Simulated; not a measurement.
The reference is KNbO3 (space group P4mm, No. 99).

```yaml
crystal:
  lattice:
    - [3.99268, 0.00000, 0.00000]
    - [0.00000, 3.99268, 0.00000]
    - [0.00000, 0.00000, 4.22274]
  atoms:
    - { symbol: Nb, position: [0.50000, 0.50000, 0.45861] }
    - { symbol: K, position: [0.00000, 0.00000, 0.94096] }
    - { symbol: O, position: [0.50000, 0.50000, 0.89285] }
    - { symbol: O, position: [0.50000, 0.00000, 0.40679] }
    - { symbol: O, position: [0.00000, 0.50000, 0.40679] }
```

The values are results of PBE (PAW; 420 eV plane waves; no spin-orbit coupling), not measurements.

One change was made to it. Results:

```tsv
quantity	base	after
c/a ratio	1.058	1.026
density	4.44 g/cm³	4.63 g/cm³
```

Problem. What was done to the base?
(A) pressure −2 GPa
(B) pressure −1 GPa
(C) pressure 4.2 GPa
(D) pressure 9 GPa
(E) pressure 1.8 GPa

Solution. C, pressure 4.2 GPa. For comparison, the c/a ratio in the other runs: pressure 9 GPa gives 1.014; pressure −1 GPa gives 1.095; pressure 1.8 GPa gives 1.039; pressure −2 GPa gives 1.460.

Load acts through the strain it causes; cell and atoms are relaxed under it. Stability against distortions was not tested. Competing high-pressure phases were not computed. This is not the structure that KNbO3 has at room temperature and ambient pressure.
